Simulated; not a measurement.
**Response to strain in YN**

Take YN in the rock salt structure (space group Fm-3m, No. 225) as the base.

```yaml
crystal:
  lattice:
    - [0.00000, 2.44784, 2.44784]
    - [2.44784, 0.00000, 2.44784]
    - [2.44784, 2.44784, 0.00000]
  atoms:
    - { symbol: Y, position: [0.00000, 0.00000, 0.00000] }
    - { symbol: N, position: [0.50000, 0.50000, 0.50000] }
```

Cartesian axes are those of the cell as printed.

Strains are applied to the cell and any free atomic positions relax.

Method: r2SCAN (PAW; 500 eV plane waves; no spin-orbit coupling).

Notes on the quantities. energy relative to the base: free energy F.

| variant | shortest interatomic distance | energy relative to the base | electron mass | band gap |
|---|---|---|---|---|
| base | 2.448 Å | 0 meV/atom | 1.3 mₑ along k, 0.15 mₑ across (at X) | 0.58 eV |
| uniaxial strain ε_zz = −3.00 % | 2.374 Å | +16 meV/atom | 1.2 mₑ along k, 0.14 mₑ across (at X) | 0.36 eV |
| uniaxial strain ε_zz = −2.50 % | 2.387 Å | +11 meV/atom | 1.2 mₑ along k, 0.14 mₑ across (at X) | 0.40 eV |
| uniaxial strain ε_zz = −2.00 % | 2.399 Å | … | 1.2 mₑ along k, 0.14 mₑ across (at X) | 0.44 eV |
| uniaxial strain ε_zz = −1.50 % | 2.411 Å | +3.7 meV/atom | 1.2 mₑ along k, 0.14 mₑ across (at X) | 0.48 eV |
| uniaxial strain ε_zz = −1.00 % | 2.423 Å | +1.6 meV/atom | 1.3 mₑ along k, 0.14 mₑ across (at X) | 0.51 eV |
| uniaxial strain ε_zz = −0.50 % | … | +0.4 meV/atom | 1.3 mₑ along k, 0.15 mₑ across (at X) | 0.55 eV |

Q: Fill in the withheld entries from the trend.

A: 
- uniaxial strain ε_zz = −2.00 %, energy relative to the base: +6.7 meV/atom
- uniaxial strain ε_zz = −0.50 %, shortest interatomic distance: 2.436 Å

Effective masses come from finite differences of ±0.01 Å⁻¹. Along k means along the line from Γ to the band edge. Whether these cells are dynamically stable was not tested.
